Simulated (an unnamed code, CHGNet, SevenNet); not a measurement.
## AgSbTe2 (R-3m, No. 166; start mp-12360): properties by level of theory

```json
[
 {"level (code)": "CHGNet-r²SCAN (CHGNet)", "lattice constant a (Å)": "4.273", "c axis length (Å)": "21.597"},
 {"level (code)": "SevenNet-l3i5 (SevenNet)", "lattice constant a (Å)": "4.356", "c axis length (Å)": "20.978"},
 {"level (code)": "PBE-D3(BJ) (unnamed code)", "lattice constant a (Å)": "4.290", "c axis length (Å)": "20.457"}
]
```

Caveats: the relaxation could not lower the start's symmetry, so the cell can be a saddle point above a distorted one (CHGNet-r²SCAN, SevenNet-l3i5, PBE-D3(BJ)). The unnamed code's density-functional and Hartree–Fock values are scalar-relativistic unless marked +SOC, with PAW data made under PBE.

A start named mp-… is a Materials Project structure, which can be a computed phase never made.

The unnamed code is an electronic-structure program.
